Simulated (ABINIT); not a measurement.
A relaxation of cell and atoms of layered BN (P6_3/mmc, 4 atoms in the cell; N sits above N, unlike the stacking of ordinary h-BN) with ABINIT.

Method of the run: PBE, PAW (JTH v2.0 PBE PAW) (plane waves; ABINIT).

The input file:

```
# BN, JTH v2.0 PBE PAW
pp_dirpath "./"
pseudos "B.GGA_PBE-JTH.xml, N.GGA_PBE-JTH.xml"
acell 2.4726212310 2.4726212310 7.2838360000 Angstrom
rprim
         1.0000000000   -0.0000001228    0.0000000000
        -0.4999998937    0.8660254652    0.0000000000
         0.0000000000    0.0000000000    1.0000000000
natom 4
ntypat 2
znucl 5 7
typat 1 1 2 2
xcart
         2.3362886339    1.3488564892   10.3233413825
         0.0000003312    2.6977135521    3.4411137942
         0.0000000000    0.0000000000   10.3233413825
         0.0000000000    0.0000000000    3.4411137942
ecut 52 Ry
pawecutdg 104 Ry
pawovlp -1
pawxcdev 0
occopt 3
tsmear 0.01 eV
nband 13
kptopt 1
ngkpt 10 10 3
nshiftk 1
shiftk 0 0 0
nstep 50
tolvrs 1.0e-12
ionmov 22
ntime 40
tolmxf 2.0e-04
optcell 2
dilatmx 1.08
ecutsm 0.5
prtwf 0
prtden 0
enunit 1
```

Output (repeated stretches shortened):

```
 -1.36067886564307E-27 -3.01142086703719E-27 -0.00000000000000E+00
  1.92762770028459E-27 -1.37477940432599E-27 -0.00000000000000E+00
 -1.13389223479408E-28  5.30271966083781E-27 -0.00000000000000E+00
 Gradient of E wrt nuclear positions in reduced coordinates (gred)
  2.15411617852351E-27  2.69264522315439E-27  0.00000000000000E+00
   [... lines left out ...]
 Real space primitive translations (rprimd) [bohr]
  4.74935743845814E+00 -5.83221093442659E-07  0.00000000000000E+00
 -2.37467821437237E+00  4.11306448504179E+00  0.00000000000000E+00
  0.00000000000000E+00  0.00000000000000E+00  1.59798729331243E+01
 Unitary Cell Volume (ucvol) [Bohr^3]=  3.12157421933718E+02
 Angles (23,13,12)= [degrees]
  9.00000000000000E+01  9.00000000000000E+01  1.20000000001932E+02
 Lengths [Bohr]
  4.74935743845817E+00  4.74935743863597E+00  1.59798729331243E+01
 Stress tensor in cartesian coordinates (strten) [Ha/bohr^3]
  4.43371911944355E-06  1.32685891148347E-13  0.00000000000000E+00
  1.32685891148347E-13  4.43371903326769E-06  0.00000000000000E+00
  0.00000000000000E+00  0.00000000000000E+00  4.94734994785709E-08
 Total energy (etotal) [Ha]= -2.59679005916470E+01

 Difference of energy with previous step (new-old):
           Absolute (Ha)=-2.27145E-05
           Relative     =-8.74715E-07
 fconv : at Broyd/MD step   8, gradients have not converged yet.
  max grad (force/stress) = 4.4337E-04 > tolmxf= 2.0000E-04 ha/bohr (free atoms)

--- !WARNING
src_file: m_precpred_1geo.F90
src_line: 219
message: |
    The new primitive vectors rprimd (an evolving quantity)
    are too large with respect to the old rprimd and the accompanying dilatmx:     1.080000E+00
    This large change of unit cell parameters is not allowed by the present value of dilatmx.
    An adequate value would have been dilatmx_new=     1.160786E+00
    Calculation continues with limited jump, by rescaling the projected move by the factor:     4.478008E-01.
...

--- !DilatmxError
src_file: m_precpred_1geo.F90
src_line: 247
mpi_rank: 0
message: |
    Dilatmx has been exceeded too many times (4)
    See the description of dilatmx and chkdilatmx input variables.
    Action: either first do a calculation with chkdilatmx=0, or
    restart your calculation with a larger dilatmx, or larger lattice vectors.
    Warning: With chkdilatmx = 0 the final computation of lattice parameters might be inaccurate.
...

 abinit_abort: decision taken to exit. Check above messages for more info
Abort(13) on node 0 (rank 0 in comm 0): application called MPI_Abort(MPI_COMM_WORLD, 13) - process 0
```

The program stopped with an error: the c axis grew past what `dilatmx` allows. PBE without a dispersion correction barely binds the layers, so their spacing is poorly determined at this level.

The starting cell comes from a database of computed structures (which also holds hypothetical and non-ambient phases and stackings), without a prior relaxation at this level. Its lattice was rescaled by a random factor within 2.5 % of one.

Cost on one core of a shared machine: roughly 7 min.
